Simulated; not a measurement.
A periodic model of amorphous Si24O48Mn:

```xyz
73
Lattice="10.3239 0.0000 0.0000 0.0000 10.3239 0.0000 0.0000 0.0000 10.3239" Properties=species:S:1:pos:R:3 pbc="T T T"
Si     5.6360     2.6980     3.5920
Si     3.8734     0.8704     7.8715
Si     0.2142     2.2156     5.8725
Si     9.1817     2.9184     1.7151
Si     7.5663     7.6529     7.7018
Si     6.5964     4.6317     1.2908
Si     1.4354     5.7523     6.4278
Si     1.6159     2.7468     0.9650
Si     8.7084     8.8396    10.0660
Si     2.3590     7.0396     1.1641
Si     6.3434    10.1169     3.6365
Si     2.6953     2.2796     3.8349
Si     1.8715     2.9771     8.0731
Si     8.7586     6.4998     5.2272
Si     9.2308     0.7454     3.8134
Si    10.2487     0.4387     1.0362
Si     3.6313     9.9279     4.9828
Si     7.4280     7.4841     2.3745
Si     3.7354     9.0944     9.8367
Si     3.3116     6.4165     8.7042
Si     7.5912     3.7138     5.9335
Si     6.2456     9.9529     8.9865
Si     2.2743     7.2113     3.9950
Si     6.0260     4.9334     8.4278
O      9.9936    10.1846     2.6044
O      3.3826     2.4232     7.7868
O      4.1651     2.8398     4.3058
O     10.2179     6.1179     5.8918
O      9.0419     2.2741     3.2291
O      3.1586     8.4096     4.7466
O      3.9483     7.9084     8.7307
O      6.7158     3.8526     7.3536
O      1.4863     4.2676     7.1370
O      7.8130     5.1886     5.2572
O      0.7607     7.0444     1.2899
O      2.6265     2.8318     2.2630
O      5.9330     1.2129     2.8952
O      8.1135     7.6525     6.1704
O     10.1031     0.7871     5.1785
O      3.4260     0.1118     6.5125
O      6.1505     4.5251    10.0343
O      8.5632     7.0971     3.6193
O      3.1057     0.0939     9.1017
O      5.2799     9.4888    10.2266
O      2.8323     0.6356     3.9603
O      6.7011     2.9048     4.8254
O      5.7086     3.7610     2.3445
O      4.4322     5.3072     8.1777
O      3.0872     6.6754     2.6128
O      6.4209     8.6899     2.8137
O      5.4956     0.8723     8.2144
O      8.3183     8.0501     1.1286
O      1.4080     2.7498     4.7935
O      2.8852     6.0522    10.2520
O      7.8588    10.3219     4.2045
O      6.6208     6.1754     1.8591
O      9.1071     1.5876     0.7540
O      6.8976     6.2669     8.1619
O     10.1517     9.5314     0.0120
O      7.6938    10.0933     9.7207
O      1.3687     1.1242     0.9080
O      5.2594     9.9444     4.8097
O      2.0289     6.6152     7.6872
O      1.8404     3.2043     9.7144
O      2.8890     8.5805     0.7770
O      6.4846     8.8531     7.7996
O      0.3140     3.5934     1.4816
O      8.7970     7.8806     8.7656
O      9.1114     3.0627     6.0873
O      8.1140     4.0554     1.3829
O      2.3596     5.9356     5.1038
O      0.7986     1.9108     7.3899
Mn     0.1809     7.9204     2.9066
```

Computed with PBE, scalar-relativistic without spin-orbit coupling (plane waves to 420 eV, PAW). In the spin-polarised cell the level spacing at the Fermi energy can part levels of unlike spin.

A CHGNet melt-quench gave the starting glass, which DFT then relaxed. O atoms were pushed apart under 1.9 Å during the dynamics, to hinder bonds among them. The hot cell started wider than the set density and was brought back towards it in steps. It is the lowest in DFT energy of 2 quenches. It is a model cell: composition and starting density were chosen by hand, and all elements were melted together. No dispersion term was used. Its density started from a set value of 2.26 and ended at 2.26 g/cm³. The simulated quench (nominally 480 K/ps over its main leg) is rapid and tends to freeze in more defects than a deposited or slowly cooled glass has. A cell of this size samples the disorder only roughly. The volume was held where the preparation left it, at a PBE pressure of -1.2 GPa (tension). Stress components on the final sampling reach 4.4 GPa. Cycles of charging lowered its energy after that relaxation.

Bonds are counted up to Si-Si 2.60 Å, Si-O 1.92 Å, Si-Mn 2.75 Å, O-O 1.58 Å, O-Mn 2.46 Å, Mn-Mn 3.06 Å. Two cations that share two anions don't count as bonded, nor two that share one unless they lie closer than Si-Si 2.38 Å, Si-Mn 2.68 Å, Mn-Mn 2.97 Å.

Problem. Give the coordination numbers, mean bond lengths and angles.

Solution. 
```json
{
  "Mean coordination of Si by anions": "3.96 (1 with 3, 23 with 4); 1 close contacts or bonds to cations besides",
  "Mean coordination of O": "2.04 (46 with 2, 2 with 3)",
  "Mean coordination of Mn by anions": "3.00 (1 with 3); 1 close contacts or bonds to cations besides",
  "Mean Si-O bond": "1.644 Å (spread 0.025 Å, 95 counted)",
  "Mean O-Mn bond": "2.165 Å (spread 0.174 Å, 3 counted)",
  "Bond angle at Si": "mean 109.4°, spread 5.5°",
  "Bond angle at O": "mean 135.5°, spread 16.7°",
  "Bond angle at Mn": "mean 109.5°, spread 11.1°"
}
```

Problem. Which Si and O atoms depart from the most common coordination of their element (Si counted by anions, O by all its neighbours)?

Solution. Si23 has 3 O neighbours, with a bond to Mn73 besides; O25 has 3 (Si15 1.68 Å, Si16 1.69 Å, Mn73 2.34 Å); O42 has 3 (Si14 1.73 Å, Si18 1.73 Å, Mn73 2.23 Å).

Problem. List the pairs of like atoms that count as bonded by the rules above.

Solution. There are none by these rules.

Problem. What Bader charges do the atoms carry, from a run on the zone centre alone?

Solution. Means (range): Si +3.23 e (+2.13 to +3.30), O -1.64 e (-1.66 to -1.47), Mn +1.09 e (+1.09 to +1.09).
```json
[
 {"atom": "Si1", "charge (e)": "+3.27"},
 {"atom": "Si2", "charge (e)": "+3.27"},
 {"atom": "Si3", "charge (e)": "+3.26"},
 {"atom": "Si4", "charge (e)": "+3.28"},
 {"atom": "Si5", "charge (e)": "+3.29"},
 {"atom": "Si6", "charge (e)": "+3.30"},
 {"atom": "Si7", "charge (e)": "+3.28"},
 {"atom": "Si8", "charge (e)": "+3.27"},
 {"atom": "Si9", "charge (e)": "+3.28"},
 {"atom": "Si10", "charge (e)": "+3.24"},
 {"atom": "Si11", "charge (e)": "+3.28"},
 {"atom": "Si12", "charge (e)": "+3.26"},
 {"atom": "Si13", "charge (e)": "+3.27"},
 {"atom": "Si14", "charge (e)": "+3.27"},
 {"atom": "Si15", "charge (e)": "+3.27"},
 {"atom": "Si16", "charge (e)": "+3.26"},
 {"atom": "Si17", "charge (e)": "+3.29"},
 {"atom": "Si18", "charge (e)": "+3.27"},
 {"atom": "Si19", "charge (e)": "+3.27"},
 {"atom": "Si20", "charge (e)": "+3.27"},
 {"atom": "Si21", "charge (e)": "+3.28"},
 {"atom": "Si22", "charge (e)": "+3.26"},
 {"atom": "Si23", "charge (e)": "+2.13"},
 {"atom": "Si24", "charge (e)": "+3.28"},
 {"atom": "O25", "charge (e)": "-1.65"},
 {"atom": "O26", "charge (e)": "-1.63"},
 {"atom": "O27", "charge (e)": "-1.63"},
 {"atom": "O28", "charge (e)": "-1.66"},
 {"atom": "O29", "charge (e)": "-1.65"},
 {"atom": "O30", "charge (e)": "-1.65"},
 {"atom": "O31", "charge (e)": "-1.65"},
 {"atom": "O32", "charge (e)": "-1.63"},
 {"atom": "O33", "charge (e)": "-1.65"},
 {"atom": "O34", "charge (e)": "-1.65"},
 {"atom": "O35", "charge (e)": "-1.47"},
 {"atom": "O36", "charge (e)": "-1.62"},
 {"atom": "O37", "charge (e)": "-1.64"},
 {"atom": "O38", "charge (e)": "-1.64"},
 {"atom": "O39", "charge (e)": "-1.63"},
 {"atom": "O40", "charge (e)": "-1.65"},
 {"atom": "O41", "charge (e)": "-1.64"},
 {"atom": "O42", "charge (e)": "-1.63"},
 {"atom": "O43", "charge (e)": "-1.64"},
 {"atom": "O44", "charge (e)": "-1.64"},
 {"atom": "O45", "charge (e)": "-1.64"},
 {"atom": "O46", "charge (e)": "-1.64"},
 {"atom": "O47", "charge (e)": "-1.64"},
 {"atom": "O48", "charge (e)": "-1.63"},
 {"atom": "O49", "charge (e)": "-1.63"},
 {"atom": "O50", "charge (e)": "-1.63"},
 {"atom": "O51", "charge (e)": "-1.63"},
 {"atom": "O52", "charge (e)": "-1.65"},
 {"atom": "O53", "charge (e)": "-1.63"},
 {"atom": "O54", "charge (e)": "-1.64"},
 {"atom": "O55", "charge (e)": "-1.64"},
 {"atom": "O56", "charge (e)": "-1.64"},
 {"atom": "O57", "charge (e)": "-1.64"},
 {"atom": "O58", "charge (e)": "-1.66"},
 {"atom": "O59", "charge (e)": "-1.63"},
 {"atom": "O60", "charge (e)": "-1.64"},
 {"atom": "O61", "charge (e)": "-1.64"},
 {"atom": "O62", "charge (e)": "-1.64"},
 {"atom": "O63", "charge (e)": "-1.63"},
 {"atom": "O64", "charge (e)": "-1.63"},
 {"atom": "O65", "charge (e)": "-1.65"},
 {"atom": "O66", "charge (e)": "-1.64"},
 {"atom": "O67", "charge (e)": "-1.64"},
 {"atom": "O68", "charge (e)": "-1.63"},
 {"atom": "O69", "charge (e)": "-1.64"},
 {"atom": "O70", "charge (e)": "-1.65"},
 {"atom": "O71", "charge (e)": "-1.63"},
 {"atom": "O72", "charge (e)": "-1.62"},
 {"atom": "Mn73", "charge (e)": "+1.09"}
]
```
